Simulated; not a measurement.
LiNbO3 in the centrosymmetric, paraelectric R-3c structure (not the polar R3c phase found at ambient conditions), the program with PBEsol, rigid bands: Condition of this run: hydrostatic pressure 15 GPa (the target of the relaxation). band gap 2.72 eV, N_c = 8.51e19 cm⁻³ and N_v = 4.51e19 cm⁻³ at 300 K, conductivity masses along x (a = (2.52, 1.46, 4.42) Å; b = (-2.52, 1.46, 4.42) Å; c = (0.00, -2.92, 4.42) Å) of 0.766 mₑ (electrons) and 2.22 mₑ (holes). Take k_BT = 0.02585 eV.

**Question.** A film of it is 2 nm thick, with its normal along the direction named. Estimate the confinement energies in an infinite well.

**Answer.** ħ²π²/(2m t²) = 0.376 eV·nm²/(m/mₑ × t²) gives 123 meV for electrons and 42.3 meV for holes, so the gap would widen to about 2.89 eV. Finite barriers and nonparabolic bands lower this, and with several valleys or bands the heaviest mass along the normal sets the lowest level, not this average.

**Question.** What thermal injection velocity √(2k_BT/πm) limits a ballistic channel along the direction named?

**Answer.** 6.15e6 cm/s for electrons and 3.61e6 cm/s for holes, a ratio of √(m_h/m_e) = 1.70, for dilute carriers.

**Question.** Find the intrinsic carrier density and the intrinsic Fermi level.

**Answer.** n_i = √(N_c N_v) exp(−E_g/2k_BT) = 6.20e19 × exp(−52.61) = 8.8e-4 cm⁻³. The level lies (k_BT/2) ln(N_v/N_c) = -8 meV from mid-gap (positive towards the conduction band). Each 0.1 eV added to the gap lowers n_i by a factor of 6.9.

Rigid, parabolic bands with the computed gap, which PBEsol usually makes too small, so that n_i comes out too high; masses take one relaxation time for all states. Spin-orbit coupling is left out; where it splits the top of the valence band, N_v and the p-type Seebeck coefficient come out somewhat high without it.
